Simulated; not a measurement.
## A self-consistent single point of Cr3CdTe4 (P-43m, 8 atoms in the cell) with the unnamed code

Method: PBEsol, PAW files made with PBE (plane waves; the unnamed code).

The input file:

Unnamed-code input:
```yaml
# Cr3CdTe4
crystal:
  lattice:
    - [6.342789, 0.000000, 0.000000]
    - [0.000000, 6.342789, 0.000000]
    - [0.000000, 0.000000, 6.342789]
  atoms:
    - { symbol: Cr, position: [0.000000, 0.500000, 0.500000], spin: 3.0 }
    - { symbol: Cr, position: [0.500000, 0.000000, 0.500000], spin: 3.0 }
    - { symbol: Cr, position: [0.500000, 0.500000, 0.000000], spin: 3.0 }
    - { symbol: Cd, position: [0.000000, 0.000000, 0.000000] }
    - { symbol: Te, position: [0.262060, 0.262060, 0.262060] }
    - { symbol: Te, position: [0.262060, 0.737940, 0.737940] }
    - { symbol: Te, position: [0.737940, 0.737940, 0.262060] }
    - { symbol: Te, position: [0.737940, 0.262060, 0.737940] }
basis:
  ecutwfc: 420.0 eV
kpoints:
  mp_grid: { grid: [3, 3, 3] }
hamiltonian:
  xc: pbesol
  pseudopotentials: { paw: { folder: ./paw }, kind: paw }
magnetization:
  spin_polarized: true
scf:
  occupations: { method: gaussian, width: 0.136 eV }
output:
  forces: true
  eigenvalues: true
  stress: true
```

Output, abridged:

```
WARN dft: RAYON_NUM_THREADS=1 ignored (pool sized by the plan → 1); use --threads N
Pseudopotentials: kind: paw
Pseudopotential: Cr, paw, valence charge 14
Pseudopotential: Cd, paw, valence charge 20
Pseudopotential: Te, paw, valence charge 16
Crystal: 8 atoms, lattice volume = 255.177 Å³
Basis set: ecut = 420 eV, 4945 PW (Γ), exchange–correlation on 90×90×90 points (8 copies of the dense FFT grid, shifted against one another)
Bands: 81, of which v1, the nominal top of the filled ones, is band 63 counted from 1 (62 counted from 0)
Symmetry: 24 space group operations
Space group: P-43m (ITA 215), of the structure as read, at distance tolerance 6.3e-5 Å
Magnetic group: BNS 215.70 (UNI 1572), of the structure as read, at distance tolerance 6.3e-5 Å
k-points: 4 of 27 (time reversal used)
PAW frozen core: Cr, regenerated for the run's functional, and the local potential with it
PAW frozen core: Cd, regenerated for the run's functional, and the local potential with it
PAW frozen core: Te, regenerated for the run's functional, and the local potential with it
Initial density: superposition of atomic densities (chi_scale 0.1, normalization cell)
Starting moments: Σ|m| = 9 μB on 3 of 8 sites
Initial wavefunctions: pseudopotential atomic-orbital guess
Eigensolver: davidson
Functional: x = pbesol(κ = 0.804, μ = 0.12345679012345678), c = pbesol(β = 0.046)
SCF iter   1: F=—  HF=-45837.676061 eV  |F-HF|=—  |Δ(HF+E_count)|=         —  Δρ=4.97e-2 (↑1.45e-2 ↓4.97e-2)  dr2=8.47e0  dr2_m=1.62e0  M=11.998 μB ∫|m|=12.318 μB  β_m=0.30  ethr=3.10e-3  ⟨swp⟩=8.4  Hψ=2714  notcnv=0
Mixer restart at iter 1: flushing history
all-band conjugate gradients solve this SCF's bands
preconditioner: auto → Kerker (q_TF=auto, 2.426 Å⁻¹)
spin=Collinear: Kerker preconditioning applied to the charge; magnetization (m = ρ↑ − ρ↓) channel mixes plain (no charge-response kernel on spin).
SCF iter   2: F=—  HF=-45837.289919 eV  |F-HF|=—  |Δ(HF+E_count)|=   3.86e-1  Δρ=3.53e-2 (↑1.96e-2 ↓3.53e-2)  dr2=2.65e0  dr2_m=1.54e0  M=12.000 μB ∫|m|=12.533 μB  β_m=0.57  ethr=3.10e-3  ⟨swp⟩=2.6  Hψ=931  notcnv=0  defer=54
SCF iter   3: F=—  HF=-45836.765574 eV  |F-HF|=—  |Δ(HF+E_count)|=   5.24e-1  Δρ=9.14e-3 (↑4.66e-3 ↓9.14e-3)  dr2=3.76e-1  dr2_m=7.92e-2  M=12.000 μB ∫|m|=12.857 μB  β_m=0.62  ethr=2.11e-3  ⟨swp⟩=2.1  Hψ=831  notcnv=0  defer=54
SCF iter   4: F=—  HF=-45836.702812 eV  |F-HF|=—  |Δ(HF+E_count)|=   6.28e-2  Δρ=1.98e-3 (↑1.98e-3 ↓1.64e-3)  dr2=6.93e-2  dr2_m=7.05e-4  M=12.000 μB ∫|m|=13.041 μB  β_m=0.81  ethr=2.99e-4  ⟨swp⟩=2.0  Hψ=935  notcnv=0  defer=56
SCF iter   5: F=—  HF=-45836.704917 eV  |F-HF|=—  |Δ(HF+E_count)|=         —  Δρ=6.70e-4 (↑6.70e-4 ↓4.54e-4)  dr2=7.22e-3  dr2_m=9.01e-5  M=12.000 μB ∫|m|=13.062 μB  β_m=0.81  ethr=5.50e-5  ⟨swp⟩=2.0  Hψ=852  notcnv=0  defer=56
Mixer restart at iter 5: flushing history
SCF iter   6: F=—  HF=-45836.705912 eV  |F-HF|=—  |Δ(HF+E_count)|=   9.95e-4  Δρ=2.69e-4 (↑2.62e-4 ↓2.69e-4)  dr2=2.99e-3  dr2_m=2.79e-6  M=12.000 μB ∫|m|=13.063 μB  β_m=0.90  ethr=5.73e-6  ⟨swp⟩=2.0  Hψ=862  notcnv=0  defer=56
SCF iter   7: F=—  HF=-45836.706357 eV  |F-HF|=—  |Δ(HF+E_count)|=   4.45e-4  Δρ=3.39e-4 (↑3.39e-4 ↓1.81e-4)  dr2=8.54e-4  dr2_m=3.18e-5  M=12.000 μB ∫|m|=13.059 μB  β_m=0.82  ethr=2.37e-6  ⟨swp⟩=2.0  Hψ=795  notcnv=0  defer=56
SCF iter   8: F=—  HF=-45836.706298 eV  |F-HF|=—  |Δ(HF+E_count)|=   5.85e-5  Δρ=2.62e-4 (↑2.62e-4 ↓6.68e-5)  dr2=2.04e-4  dr2_m=2.97e-5  M=12.000 μB ∫|m|=13.063 μB  β_m=0.79  ethr=6.78e-7  ⟨swp⟩=2.0  Hψ=1146  notcnv=0  defer=56
SCF iter   9: F=—  HF=-45836.706381 eV  |F-HF|=—  |Δ(HF+E_count)|=   8.34e-5  Δρ=6.93e-5 (↑6.93e-5 ↓4.41e-5)  dr2=4.63e-5  dr2_m=8.38e-7  M=12.000 μB ∫|m|=13.062 μB  β_m=0.89  ethr=1.62e-7  ⟨swp⟩=2.0  Hψ=1096  notcnv=0  defer=56
SCF iter  10: F=—  HF=-45836.706408 eV  |F-HF|=—  |Δ(HF+E_count)|=   2.66e-5  Δρ=4.22e-5 (↑4.22e-5 ↓2.35e-5)  dr2=1.78e-5  dr2_m=2.82e-7  M=12.000 μB ∫|m|=13.062 μB  β_m=0.93  ethr=3.67e-8  ⟨swp⟩=2.0  Hψ=1118  notcnv=0  defer=56
SCF iter  11: F=—  HF=-45836.706409 eV  |F-HF|=—  |Δ(HF+E_count)|=   9.45e-7  Δρ=1.50e-5 (↑1.50e-5 ↓7.24e-6)  dr2=1.78e-6  dr2_m=8.76e-8  M=12.000 μB ∫|m|=13.062 μB  β_m=0.97  ethr=1.42e-8  ⟨swp⟩=2.0  Hψ=834  notcnv=0  defer=56
SCF iter  12: F=—  HF=-45836.706409 eV  |F-HF|=—  |Δ(HF+E_count)|=   2.32e-7  Δρ=3.88e-6 (↑3.88e-6 ↓3.00e-6)  dr2=3.19e-7  dr2_m=1.50e-9  M=12.000 μB ∫|m|=13.062 μB  β_m=0.98  ethr=1.41e-9  ⟨swp⟩=2.0  Hψ=956  notcnv=0  defer=56
SCF iter  13: F=—  HF=-45836.706409 eV  |F-HF|=—  |Δ(HF+E_count)|=   1.99e-8  Δρ=1.28e-6 (↑1.28e-6 ↓1.28e-6)  dr2=4.04e-8  dr2_m=1.58e-10  M=12.000 μB ∫|m|=13.062 μB  β_m=0.99  ethr=2.54e-10  ⟨swp⟩=2.1  Hψ=875  notcnv=0  defer=56
SCF iter  14: F=-45836.706409 eV  HF=-45836.706409 eV  |F-HF|=3.43e-9  |Δ(HF+E_count)|=   4.70e-9  Δρ=5.42e-7 (↑5.05e-7 ↓5.42e-7)  dr2=5.71e-9  dr2_m=1.79e-11  M=12.000 μB ∫|m|=13.062 μB  ethr=3.21e-11  ⟨swp⟩=11.1  Hψ=2746  notcnv=0
SCF 1 converged in 14 iterations: F = -45836.706409 eV  dr2 = 5.71e-9
SCF converged after 14 iterations
Magnetization: 12.0000 μB (69.0000 up, 57.0000 down)
Absolute magnetization: 13.0757 μB (∫|ρ↑−ρ↓|, with the PAW one-centre terms)
Spin contamination: 0.3360 ħ² per cell (⟨S²⟩ above its minimum at these occupations)
Per-site moments (μB) at R_I (Å): [(3.5760302686088865, 1.1159073141930917), (3.576030268608882, 1.1159073141930917), (3.576030268608885, 1.1159073141930917), (0.052865583168054404, 1.1875874002191775), (-0.09873504911154496, 1.1159073141930917), [...]
Free energy (F): -45836.706409 eV
Harris-Foulkes:  -45836.706409 eV  (|F-HF|=3.43e-9)
Internal energy: -45836.651548 eV  (E = F + TS)
E sigma→0 (E₀):  -45836.678979 eV
Entropy (-TS):   -0.054861 eV (-6.858 meV/atom)
Fermi energy:    7.366401 eV
--- Per-component energies (eV) ---
  E_band       = -2555.510973
  E_kinetic    = 2027.049298
  E_local      = -17268.752155  (includes V_loc(G=0)·N_el)
  E_nonlocal   = 557.143246
  E_hartree    = 8075.285100
  E_xc         = -973.143112
  E_vxc        = -1026.676550  (∫ρ·V_xc dr)
  E_paw        = -26004.709130  (= ΣΔE_a)
  E_vpaw       = -2994.851134  (= ΣTr[D̂ρ^β])
  E_aug_tail   = 0.003215  (compensation charges beyond the density's cutoff)
  E_ewald      = -12251.849215
  E_core_change = 2.321205  (= ΣΔE_core)
  E_smearing   = -0.054861  (= −TS)
  E_closure    = -0.000000  (closes the sum)
  Σ components = -45836.706409   (vs F -45836.706409, Δ=0.00e0)
--- Forces (eV/Å), atoms counted from 1 ---
  atom   1  Cr    -0.00000000    -0.00000000     0.00000000
  atom   2  Cr     0.00000000    -0.00000000    -0.00000000
  atom   3  Cr    -0.00000000     0.00000000     0.00000000
  atom   4  Cd    -0.00000000     0.00000000     0.00000000
  atom   5  Te     0.01106214     0.01106214     0.01106214
  atom   6  Te     0.01106214    -0.01106214    -0.01106214
  atom   7  Te    -0.01106214    -0.01106214     0.01106214
  atom   8  Te    -0.01106214     0.01106214    -0.01106214
  max |Σ_I F_I| component: 3.12e-17 eV/Å
--- Stress (GPa, compression-positive) ---
       -2.385314       0.000000      -0.000000
        0.000000      -2.385314      -0.000000
       -0.000000       0.000000      -2.385314
  P = ⅓ Tr σ = -2.3853 GPa (-23.853 kbar)
  The stress holds the Pulay correction. Without it, at fixed plane waves, as pw.x and ABINIT print it: P = -2.4102 GPa
--- Band table (eV; the first three rows and the last of 8) ---
  k-point 0 ↑: bands = ["-95.1530", "-65.0029", "-65.0028", "-65.0028", "-56.2401", "-56.2401", "-56.2401", "-36.5056", "-36.5056", "-36.5056", "-36.5052", "-36.5052", "-36.5052", "-36.4964", "-36.4964", "-36.4964", "-29.1612", "-29.1595", [...]
  k-point 1 ↑: bands = ["-95.1530", "-65.0029", "-65.0028", "-65.0028", "-56.2401", "-56.2401", "-56.2401", "-36.5056", "-36.5055", "-36.5055", "-36.5053", "-36.5053", "-36.5052", "-36.4964", "-36.4964", "-36.4964", "-29.1609", "-29.1599", [...]
  k-point 2 ↑: bands = ["-95.1530", "-65.0029", "-65.0028", "-65.0028", "-56.2401", "-56.2401", "-56.2401", "-36.5056", "-36.5055", "-36.5055", "-36.5054", "-36.5054", "-36.5053", "-36.4965", "-36.4964", "-36.4963", "-29.1607", "-29.1598", [...]
  k-point 3 ↓: bands = ["-95.1501", "-61.3591", "-61.3591", "-61.3591", "-56.2352", "-56.2352", "-56.2352", "-32.9214", "-32.9214", "-32.9210", "-32.8933", "-32.8933", "-32.8931", "-32.8930", "-32.8928", "-32.8928", "-29.1774", "-29.1764", [...]
```

The run converged in 14 iterations.

The starting cell comes from a database of computed structures (which also holds hypothetical and non-ambient phases and stackings), without a prior relaxation at this level. Its lattice was rescaled by a random factor within 2.5 % of one. Spin-orbit coupling is off. The magnetic order is the one reached from the typed start; others were not searched systematically. The unnamed code's pressure includes its estimate of the finite-basis (Pulay) stress.
